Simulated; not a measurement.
A 95-atom cell of C on the Hf site + O vacancy in polar orthorhombic HfO2, charge 0, off equilibrium (a step of a relaxation). These are PBE, PAW (plane waves to 420 eV) values and carry that method's errors. 2×2×2 shifted k-points, no spin polarisation. The relaxation began from host sites, with small random moves.

```
95
Lattice="10.588 0.000 0.000 0.000 10.138 0.000 0.000 0.000 10.202" Properties=species:S:1:pos:R:3 pbc="T T T"
C      0.407     1.665     1.530
Hf     2.447     1.338     3.846
Hf     2.795     3.700     1.305
Hf     5.112     3.706     3.869
O      0.730     0.318     3.206
O      1.231     2.749     0.079
O      1.397     2.706     2.580
O      1.896     0.288     0.570
O      3.347     4.711     3.130
O      3.859     2.335     0.048
O      4.069     2.333     2.588
O      4.569     4.709     0.581
Hf     0.182     1.362     6.415
Hf     2.416     1.337     9.046
Hf     2.815     3.701     6.429
Hf     5.115     3.704     8.969
O      0.698     0.311     8.231
O      1.217     2.724     5.134
O      1.426     2.707     7.705
O      1.935     0.343     5.691
O      3.363     4.728     8.238
O      3.854     2.338     5.140
O      4.082     2.345     7.700
O      4.583     4.721     5.691
Hf     0.183     6.416     1.340
Hf     2.473     6.416     3.867
Hf     2.807     8.818     1.333
Hf     5.106     8.795     3.888
O      0.710     5.408     3.140
O      1.159     7.804     0.031
O      1.443     7.775     2.602
O      1.937     5.421     0.601
O      3.371     9.792     3.146
O      3.845     7.417     0.044
O      4.087     7.416     2.601
O      4.601     9.795     0.595
Hf     0.179     6.375     6.390
Hf     2.470     6.401     8.981
Hf     2.832     8.800     6.416
Hf     5.099     8.796     8.970
O      0.705     5.411     8.247
O      1.217     7.788     5.157
O      1.431     7.774     7.677
O      1.942     5.400     5.690
O      3.355     9.794     8.242
O      3.863     7.414     5.149
O      4.072     7.411     7.694
O      4.587     9.798     5.695
Hf     5.473     1.350     1.330
Hf     7.801     1.372     3.847
Hf     8.145     3.701     1.315
Hf    10.407     3.684     3.840
O      6.025     0.320     3.119
O      6.491     2.698     0.043
O      6.718     2.726     2.592
O      7.317     0.315     0.596
O      8.654     4.732     3.132
O      9.091     2.396    -0.009
O      9.378     2.368     2.594
O      9.845     4.790     0.577
Hf     5.465     1.357     6.425
Hf     7.775     1.367     8.976
Hf     8.121     3.716     6.428
Hf    10.395     3.676     9.007
O      6.014     0.337     8.242
O      6.516     2.716     5.134
O      6.723     2.731     7.693
O      7.233     0.345     5.682
O      8.655     4.744     8.247
O      9.154     2.340     5.151
O      9.379     2.350     7.676
O      9.869     4.707     5.677
Hf     5.429     6.383     1.321
Hf     7.775     6.397     3.896
Hf     7.953     8.718     1.430
Hf    10.431     8.833     3.877
O      6.001     5.407     3.149
O      6.481     7.778     0.071
O      6.680     7.755     2.623
O      7.234     5.428     0.600
O      8.647     9.773     3.111
O      9.168     7.674     0.047
O      9.351     7.427     2.574
Hf     5.463     6.412     6.425
Hf     7.767     6.430     8.991
Hf     8.107     8.796     6.423
Hf    10.496     8.703     8.804
O      6.020     5.421     8.259
O      6.508     7.793     5.152
O      6.734     7.792     7.712
O      7.224     5.405     5.701
O      8.706     9.788     8.296
O      9.144     7.404     5.161
O      9.383     7.391     7.672
O      9.874     9.790     5.724
```

Problem. Which atoms (counted from 1) feel the largest forces, and how much energy is released by the end of this relaxation?

Solution. 
```csv
atom,Fx,Fy,Fz,size (eV/Å)
O7,-1.18,-1.00,-1.22,1.97
C1,1.11,0.97,1.17,1.88
Hf2,0.14,-0.71,0.47,0.87
Hf3,0.60,0.28,-0.55,0.86
O58,-0.34,0.64,-0.34,0.80
Hf52,-0.54,0.32,0.37,0.73
```
Relaxation lowers the energy by 2.51 eV.
